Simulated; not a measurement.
A structure of fluorite-type CoSi2 (0 0 1) on ceria (0 0 1) (film strained to the substrate, started from cuts of the bulks and a machine-learned relaxation; slabs Ce5O12 and Co4Si8, which can lie off the formulas) off equilibrium:

```yaml
crystal:
  lattice:
    - [3.86398, 0.00000, 0.05240]
    - [0.00000, 3.86398, -0.08683]
    - [0.04894, 0.35548, 25.46740]
  atoms:
    - { symbol: Ce, position: [0.10476, 0.85773, 0.17524] }
    - { symbol: Ce, position: [0.61936, 0.34874, 0.07020] }
    - { symbol: Ce, position: [0.08222, 0.86917, 0.38745] }
    - { symbol: Ce, position: [0.59168, 0.36531, 0.28144] }
    - { symbol: Ce, position: [0.57208, 0.37559, 0.49203] }
    - { symbol: O, position: [0.61222, 0.85232, 0.11936] }
    - { symbol: O, position: [0.11296, 0.35294, 0.11934] }
    - { symbol: O, position: [0.13040, 0.34170, 0.00903] }
    - { symbol: O, position: [0.63092, 0.84057, 0.00852] }
    - { symbol: O, position: [0.58598, 0.86817, 0.33714] }
    - { symbol: O, position: [0.08574, 0.36781, 0.33699] }
    - { symbol: O, position: [0.09741, 0.36232, 0.22812] }
    - { symbol: O, position: [0.59771, 0.86251, 0.22811] }
    - { symbol: O, position: [0.62171, 0.81915, 0.56992] }
    - { symbol: O, position: [0.12634, 0.32449, 0.56948] }
    - { symbol: O, position: [0.08000, 0.37122, 0.44650] }
    - { symbol: O, position: [0.57776, 0.86949, 0.44677] }
    - { symbol: Co, position: [0.18663, 0.75026, 0.77940] }
    - { symbol: Co, position: [0.69801, 0.24262, 0.67489] }
    - { symbol: Co, position: [0.13155, 0.84546, 0.98502] }
    - { symbol: Co, position: [0.67273, 0.25266, 0.88300] }
    - { symbol: Si, position: [0.69293, 0.74563, 0.72616] }
    - { symbol: Si, position: [0.19248, 0.24702, 0.72599] }
    - { symbol: Si, position: [0.33210, 0.04461, 0.61425] }
    - { symbol: Si, position: [0.90196, 0.61099, 0.61429] }
    - { symbol: Si, position: [0.63748, 0.76776, 0.93357] }
    - { symbol: Si, position: [0.15642, 0.34379, 0.93347] }
    - { symbol: Si, position: [0.18203, 0.25447, 0.82837] }
    - { symbol: Si, position: [0.68246, 0.75742, 0.82815] }
```

The numbers are results of PBE (plane waves to 420 eV, PAW), not measurements. Spin–orbit coupling is left out; the runs are not spin-polarised; cerium has no Hubbard term. Its k-point mesh 8×8×1, Fermi–Dirac width 0.05 eV.

Task: What forces act on the atoms (eV/Å, in the order given), and what is the pressure?

Result: 
| atom | Fx | Fy | Fz |
|---|---|---|---|
| Ce1 | 0.007 | -0.006 | 0.071 |
| Ce2 | 0.019 | -0.047 | 0.111 |
| Ce3 | 0.019 | -0.008 | -0.227 |
| Ce4 | 0.011 | -0.011 | 0.025 |
| Ce5 | 0.087 | -0.075 | 0.468 |
| O6 | 0.005 | 0.000 | -0.041 |
| O7 | 0.000 | 0.003 | -0.013 |
| O8 | 0.065 | -0.154 | -0.646 |
| O9 | 0.018 | -0.321 | -0.727 |
| O10 | 0.010 | -0.009 | -0.025 |
| O11 | 0.008 | -0.006 | -0.016 |
| O12 | 0.009 | -0.009 | -0.008 |
| O13 | 0.006 | -0.010 | 0.004 |
| O14 | -0.028 | -0.197 | -0.502 |
| O15 | 0.209 | 0.015 | -0.451 |
| O16 | -0.035 | 0.028 | 0.286 |
| O17 | -0.016 | 0.033 | 0.267 |
| Co18 | 0.086 | -0.010 | -0.607 |
| Co19 | -0.292 | 0.335 | 0.707 |
| Co20 | 0.000 | 0.063 | 0.297 |
| Co21 | -0.213 | 0.643 | 0.845 |
| Si22 | -0.069 | -0.054 | -0.190 |
| Si23 | 0.087 | 0.043 | -0.118 |
| Si24 | -0.040 | -0.093 | 0.013 |
| Si25 | -0.046 | 0.113 | -0.003 |
| Si26 | 0.283 | 0.678 | -0.186 |
| Si27 | -0.064 | -0.867 | -0.042 |
| Si28 | -0.143 | -0.104 | 0.309 |
| Si29 | 0.018 | 0.029 | 0.399 |

Pressure: 0.47 GPa.
